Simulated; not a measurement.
# HfO2 (Pbca, No. 61, 24 atoms in the cell; start mp-1858; a measured phase of this formula has another space group): properties by level of theory

```tsv
level (code)	cohesive energy (eV/atom)	band gap (eV)
LDA	___	4.23
PBEsol	___	4.24
r²SCAN	7.80	4.84
r²SCAN+rVV10	7.98	4.85
```

Question: Fill in the missing entries.

Answer: 
- LDA, cohesive energy (eV/atom): 8.91
- PBEsol, cohesive energy (eV/atom): 8.17

Computed values are for a static lattice. Levels without +SOC have no spin–orbit coupling; where heavier elements are present it shifts gaps, mostly down, and can invert bands.  Each level is taken at its own relaxed cell. Cutoffs differ between the levels. The program's density-functional and Hartree–Fock values are scalar-relativistic unless marked +SOC, with PAW data made under PBE.

Caveats: the relaxation could not lower the start's symmetry, so the cell can be a saddle point above a distorted one (LDA, PBEsol, r²SCAN, r²SCAN+rVV10). The program's density-functional and Hartree–Fock values are scalar-relativistic unless marked +SOC, with PAW data made under PBE.

Unless a cell is named, each level is at its own relaxed cell (LDA 10.67, PBEsol 10.95, r²SCAN 11.05, r²SCAN+rVV10 10.96 Å³/atom).

Free atoms are spin-polarised, in the lowest state found; at levels without +SOC their spin–orbit coupling is left out.

Static lattice: no zero-point or thermal effects.

A start named mp-… is a Materials Project structure, which need not be a measured phase.
